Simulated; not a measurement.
Worked example: self-consistent single point of a (001) slab of BiTeBr (cut from a parent of space group no. 156; 3 atoms in the cell) in the unnamed code.

Method of the run: PBEsol, default PAW files made with PBE (plane waves; the unnamed code).

```
CELL_PARAMETERS angstrom
      4.33592     0.00000     0.00000
     -2.16796     3.75502     0.00000
      0.00000     0.00000    19.59460
ATOMIC_POSITIONS crystal
  Bi 0.00000 0.00000 0.50321
  Te 0.33333 0.66667 0.59172
  Br 0.66667 0.33333 0.40828
```

Reference input (self-consistent single point, DFT, PBE, plane waves, default PAW files): kpoints.mp_grid.grid = 9 9 1; hamiltonian.xc = pbe; hamiltonian.pseudopotentials = {kind: paw} (the program's default PAW files); scf.occupations.method = gaussian; scf.occupations.width = 0.0147 Ry. This run's input differs from it in these lines:

Unnamed-code input:
```diff
@@ -13,3 +13,3 @@
 hamiltonian:
-  xc: pbe
+  xc: pbesol
   pseudopotentials: { kind: paw }
```

Output (repeated stretches shortened):

```
SCF iter   1: F=—  HF=-21881.296166 eV  |F-HF|=—  |Δ(HF+E_count)|=         —  Δρ=1.35e-3  dr2=1.08e-2  ethr=1.77e-3  ⟨swp⟩=7.9  Hψ=1554  notcnv=0
all-band conjugate gradients solve this SCF's bands
preconditioner: auto → Resta (q_TF=auto, 1.914 Å⁻¹)
SCF iter   2: F=—  HF=-21881.295355 eV  |F-HF|=—  |Δ(HF+E_count)|=   8.11e-4  Δρ=5.79e-4  dr2=1.74e-3  ethr=2.83e-5  ⟨swp⟩=2.1  Hψ=468  notcnv=0
   [... lines left out ...]
SCF iter   4: F=—  HF=-21881.295810 eV  |F-HF|=—  |Δ(HF+E_count)|=   1.10e-4  Δρ=1.76e-4  dr2=3.39e-4  ethr=4.57e-6  ⟨swp⟩=1.8  Hψ=301  notcnv=0
SCF iter   5: F=—  HF=-21881.295858 eV  |F-HF|=—  |Δ(HF+E_count)|=   4.77e-5  Δρ=6.26e-5  dr2=1.64e-5  ethr=8.93e-7  ⟨swp⟩=1.3  Hψ=284  notcnv=0
SCF iter   6: F=—  HF=-21881.295953 eV  |F-HF|=—  |Δ(HF+E_count)|=   9.49e-5  Δρ=1.56e-5  dr2=1.56e-6  ethr=4.32e-8  ⟨swp⟩=2.0  Hψ=368  notcnv=0
SCF iter   7: F=-21881.295954 eV  HF=-21881.295953 eV  |F-HF|=1.93e-7  |Δ(HF+E_count)|=   4.60e-7  Δρ=4.54e-6  dr2=7.35e-8  ethr=2.63e-10  ⟨swp⟩=7.2  Hψ=1626  notcnv=0
SCF 1 converged in 7 iterations: F = -21881.295954 eV  dr2 = 7.35e-8
Free energy (F): -21881.295954 eV
Internal energy: -21881.295954 eV  (E = F + TS)
E sigma→0 (E₀):  -21881.295954 eV
Fermi energy:    -1.504435 eV
--- Forces (eV/Å), atoms counted from 1 ---
  atom   1  Bi     0.00000000     0.00000000    -0.19990077
  atom   2  Te     0.00000000    -0.00000000    -0.17261771
  atom   3  Br    -0.00000000    -0.00000000     0.37248546
--- Stress (GPa, compression-positive) ---
       -0.624154      -0.000000       0.000000
        0.000000      -0.624154       0.000000
        0.000000       0.000000      -0.500104
  P = ⅓ Tr σ = -0.5828 GPa (-5.828 kbar)
  The stress holds the Pulay correction. Without it, at fixed plane waves, as pw.x and ABINIT print it: P = -0.5903 GPa
```

The run converged in 7 iterations. Against the reference run the largest force goes from 0.231 to 0.372 eV/Å and the gap on the mesh goes from 1.617 to 1.557 eV.

The starting cell comes from a database of computed structures (which also holds hypothetical and non-ambient phases and stackings), without a prior relaxation at this level. The slab is cut from that crystal, and its faces are unrelaxed. Its lattice was rescaled in the plane by a random factor within 2.5 % of one. Spin-orbit coupling is off. Spin polarisation is off, though cut faces can carry moments; a gap of a slab can lie between surface states. The two faces of this cut differ, and no dipole correction was used.
